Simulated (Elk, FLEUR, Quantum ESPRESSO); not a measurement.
**One structure in several programs: DyGeAu (P6_3mc, 6 atoms in the cell)**

Self-consistent single point.

```
DyGeAu
1.0
    4.32371     0.00000     0.00000
   -2.16186     3.74445     0.00000
    0.00000     0.00000     7.19029
Dy Ge Au
2 2 2
Direct
  0.00000   0.00000   0.84365
  0.00000   0.00000   0.34365
  0.66667   0.33333   0.05092
  0.33333   0.66667   0.55092
  0.66667   0.33333   0.63143
  0.33333   0.66667   0.13143
```
Moments meant for the start (each program seeds them in its own way; μB, in the order of the atoms Dy Dy Ge Ge Au Au): 5.0 5.0 0.0 0.0 0.0 0.0.

All programs got the same cell, k-point mesh and kind of occupations, and a ferromagnetic start on Dy, whose size differs between programs (in Quantum ESPRESSO's words: occupations = smearing; smearing = gauss; degauss = 0.0073499 Ry; nspin = 2; K_POINTS = automatic 5 5 3 0 0 0); potentials, basis and cutoffs are each program's usual ones.

```
code                                                                                                          model  largest force (eV/Å)  size of the net moment (μB/atom)  k-points           cutoff
----------------  -------------------------------------------------------------------------------------------------  --------------------  --------------------------------  --------  ---------------
Quantum ESPRESSO                                               PBEsol, SSSP 1.1.2 efficiency (PBE) pseudopotentials                 0.127                              1.63        10            60 Ry
FLEUR                                               PBEsol, all-electron FLAPW (FLEUR), scalar-relativistic valence                 0.135                              1.63        10  Kmax 3.8 1/bohr
Elk               PBEsol, all-electron FP-LAPW, Elk's shipped species files, APW+lo basis with extra local orbitals                     –                              1.63        15       rgkmax 7.5
```

Size of the force on each atom (eV/Å): Sizes of forces hide their directions.

| code | Dy1 | Dy2 | Ge3 | Ge4 | Au5 | Au6 |
|---|---|---|---|---|---|---|
| Quantum ESPRESSO | 0.048 | 0.048 | 0.079 | 0.079 | 0.127 | 0.127 |
| FLEUR | 0.050 | 0.050 | 0.084 | 0.084 | 0.135 | 0.135 |

A dash marks a value that a program does not give, or that is left out as unsure.

The spread over the programs that give each value: largest force within 0.008 eV/Å; size of the net moment within 0.00 μB/atom.

The starting cell comes from a database of computed structures (which also holds hypothetical and non-ambient phases and stackings), without a prior relaxation at this level. Its lattice was rescaled by a random factor within 2.5 % of one. On Quantum ESPRESSO's run: Spin-orbit coupling is off. The magnetic order is the one reached from the typed start; others were not searched systematically. With U or open f shells several self-consistent states can exist. The f electrons are in the valence without U or exact exchange, which can misplace them near the Fermi level. Spin-orbit terms, which matter for f shells, are left out. In the base run, with a pressure of about 5 GPa the cell is away from its equilibrium volume at this level.

Question: Why do the programs differ, and what cannot be compared?

Answer: Differences of this kind can come from the potentials, where these differ, and from what each basis and cutoff leave unconverged. The valence holds different numbers of electrons (Quantum ESPRESSO 106, FLEUR 102). The zero of total energies and Fermi levels follows the potentials and each program's conventions, so they are not compared here. FLEUR and Elk treat all electrons, but the usual bases taken here (sphere radii, linearisation, local orbitals, empty states) were not tested for convergence, so the values are no reference for the others. Site moments depend on each program's spheres or projections; the total moment of the cell does not. The programs reduce the same mesh by symmetry to different extents, which changes the work and not the result.

Left out of this page: unnamed code (unsound by tests on forces, stress, charge or solver warnings).
